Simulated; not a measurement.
```
CELL_PARAMETERS angstrom
     15.50000     0.00000     0.00000
      0.00000    16.50000     0.00000
      0.00000     0.00000     6.89962
ATOMIC_POSITIONS crystal
  Cd 0.38757 0.43902 0.00526
  Se 0.34707 0.41706 0.37074
  Cd 0.38757 0.56098 0.50526
  Se 0.34707 0.58294 0.87074
  Cd 0.50000 0.37804 0.50526
  Se 0.50000 0.33411 0.87074
  Cd 0.50000 0.62196 0.00526
  Se 0.50000 0.66589 0.37074
  Cd 0.61243 0.43902 0.00526
  Se 0.65293 0.41706 0.37074
  Cd 0.61243 0.56098 0.50526
  Se 0.65293 0.58294 0.87074
```

Levels: PBE (plane waves to 420 eV, PAW); PBE with spin-orbit coupling; r2SCAN (plane waves to 500 eV, PAW); HSE06. Unmarked values and the geometry are of the first. Mesh 1×1×6. No spin polarisation, so a magnetic state wasn't tested. It repeats along c; a and b span vacuum. A model structure. Only distortions within the start's symmetry and period were free. Values not marked SOC lack spin–orbit coupling. HSE06 ran on a 1×1×3 mesh and at PBE's edge points. Buckling under compression is shut out by symmetry and the short period.

Task: Say what this body is, and give its properties.

Result: Bare wurtzite CdSe nanowire along [0001], 12 atoms a period. An idealised model, cut from the bulk lattice.
| Quantity | Value |
|---|---|
| largest distance between nuclei across the axis | 5.47 Å |
| energy over the bulk wurtzite CdSe | +215 meV/atom |
| PBE gap | 2.16 eV, direct at Γ |
| electron mass along the axis (PBE) | 0.31 mₑ |
| hole mass along the axis (PBE) | 0.42 mₑ |
| valence and conduction edges under the vacuum level (PBE) | 5.85 and 3.69 eV |
| PBE+SOC gap at this geometry | 2.12 eV |
| r2SCAN gap at this geometry | 2.55 eV |
| HSE06 gap at this geometry | 3.03 eV |
| axial stiffness dF/dε | 17 nN |
